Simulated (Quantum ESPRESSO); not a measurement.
A self-consistent single point of Ba3BiP (Pm-3m, 5 atoms in the cell) with Quantum ESPRESSO.

Computed with LDA (PW92), PseudoDojo standard norm-conserving (LDA) pseudopotentials (plane waves; Quantum ESPRESSO).

The change in words: lattice scaled by 0.97; ecutwfc: 70 Ry → 42 Ry. Reference geometry:
```yaml
crystal:
  lattice:
    - [6.14248, 0.00000, 0.00000]
    - [0.00000, 6.14248, 0.00000]
    - [0.00000, 0.00000, 6.14248]
  atoms:
    - { symbol: Ba, position: [0.00000, 0.50000, 0.50000] }
    - { symbol: Ba, position: [0.50000, 0.00000, 0.50000] }
    - { symbol: Ba, position: [0.50000, 0.50000, 0.00000] }
    - { symbol: Bi, position: [0.00000, 0.00000, 0.00000] }
    - { symbol: P, position: [0.50000, 0.50000, 0.50000] }
```

Reference input (self-consistent single point, DFT, LDA (PW92), plane waves, PseudoDojo standard norm-conserving (LDA) pseudopotentials): ecutwfc = 70 Ry; occupations = smearing; smearing = cold; degauss = 0.0036749 Ry; potentials = {Ba: Ba.upf, Bi: Bi.upf, P: P.upf}; K_POINTS = automatic 5 5 5 0 0 0; conv_thr = 1e-10 Ry. This run's input differs from it in these lines:

```diff
@@ -11,6 +11,6 @@
     ibrav = 0
-    celldm(1) = 11.6076049260
+    celldm(1) = 11.2593775341
     nat = 5
     ntyp = 3
-    ecutwfc = 70
+    ecutwfc = 42
     occupations = 'smearing'
```

The program printed (abridged):

```
     Self-consistent Calculation

     iteration #  1     ecut=    42.00 Ry     beta= 0.70

---- Real-time Memory Report at c_bands before calling an iterative solver
           111 MiB given to the printing process from OS
            78 MiB allocation reported by mallinfo(arena+hblkhd)
------------------

     total energy              =    -345.64096021 Ry
     estimated scf accuracy    <       0.59071171 Ry

     iteration #  2     ecut=    42.00 Ry     beta= 0.70

---- Real-time Memory Report at c_bands before calling an iterative solver
           123 MiB given to the printing process from OS
   [... lines left out ...]

---- Real-time Memory Report at c_bands before calling an iterative solver
           131 MiB given to the printing process from OS
           107 MiB allocation reported by mallinfo(arena+hblkhd)
------------------

     total energy              =    -345.95525326 Ry
     estimated scf accuracy    <          6.1E-09 Ry

     iteration # 11     ecut=    42.00 Ry     beta= 0.70

---- Real-time Memory Report at c_bands before calling an iterative solver
           131 MiB given to the printing process from OS
           107 MiB allocation reported by mallinfo(arena+hblkhd)
------------------
     End of self-consistent calculation

     the Fermi energy is     7.0057 ev

!    total energy              =    -345.95525326 Ry
     estimated scf accuracy    <          1.1E-11 Ry
     smearing contrib. (-TS)   =      -0.00001998 Ry
     internal energy E=F+TS    =    -345.95523329 Ry

     convergence has been achieved in  11 iterations

     Forces acting on atoms (cartesian axes, Ry/au):

     atom    1 type  1   force =     0.00000000    0.00000000    0.00000000
   [... zero for the other atoms too ...]

     Total force =     0.000000     Total SCF correction =     0.000000

          total   stress  (Ry/bohr**3)                   (kbar)     P=      -63.80
  -0.00043369   0.00000000   0.00000000          -63.80        0.00        0.00
   0.00000000  -0.00043369   0.00000000            0.00      -63.80        0.00
   0.00000000   0.00000000  -0.00043369            0.00        0.00      -63.80

   JOB DONE.
```

The run converged in 11 iterations. Against the reference run the free energy goes up by 207 meV/atom and the pressure goes from -2.40 to -6.38 GPa. These shifts mix the compression with the error of the lower cutoff and are no equation of state: compression alone should raise the pressure, and its fall here comes from the incomplete basis at 42 Ry (Pulay stress), which also raises the energy. The full log also holds: “WARNING: integrated charge=    50.00230664, expected=    50.00000000”. The full log also holds: “WARNING: integrated charge=    50.00069820, expected=    50.00000000”.

The starting cell comes from a database of computed structures (which also holds hypothetical and non-ambient phases and stackings), without a prior relaxation at this level. For this run, on top of that: lattice scaled by 0.97. The run gives no clean gap (levels at the Fermi energy touch, overlap or are partly filled at this smearing), which alone does not show that the compound is a metal.

Cost on one core of a shared machine: roughly 50 s.
